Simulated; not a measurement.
Interstitial O in zinc-blende BP, relaxed from 2 sites or starts (void with 4P nearest; void with 4B nearest); at each charge the lowest end that holds its charge at the defect counts, even where an end with carriers in the host's bands lies lower.

Level of theory: PBE, PAW (plane waves to 420 eV). Set-up: 64-site cell; 2×2×2 shifted k-points; host gap 1.25 eV; charged states image-corrected; not converged in cell size; flagged in the runs: for some of the defects a doubtful potential alignment, a strain field that reaches the edge of the cell.

```json
[
 {"charge": "0", "neighbours at the lowest bound end (Å)": "B 1.40, P 1.55, B 2.37, P 2.41, P 2.53", "corrected energy + q E_VBM, against the first (eV)": "0.00"},
 {"charge": "−1", "neighbours at the lowest bound end (Å)": "P 1.83, P 1.83, P 1.87, B 2.18, B 2.18, B 2.20, P 2.46", "corrected energy + q E_VBM, against the first (eV)": "4.90"},
 {"charge": "−2", "neighbours at the lowest bound end (Å)": "P 1.92, P 1.92, P 1.92, P 1.92", "corrected energy + q E_VBM, against the first (eV)": "5.80"}
]
```

Charges from +1 to −2 were run. At +1 both starts left the hole in the host's valence band. At −1 and −2 the start in the void with 4B nearest ended lower than the rows above, with electrons in the host's conduction band, so these rows are metastable structures. Charge 0 is the stable bound state across the gap.
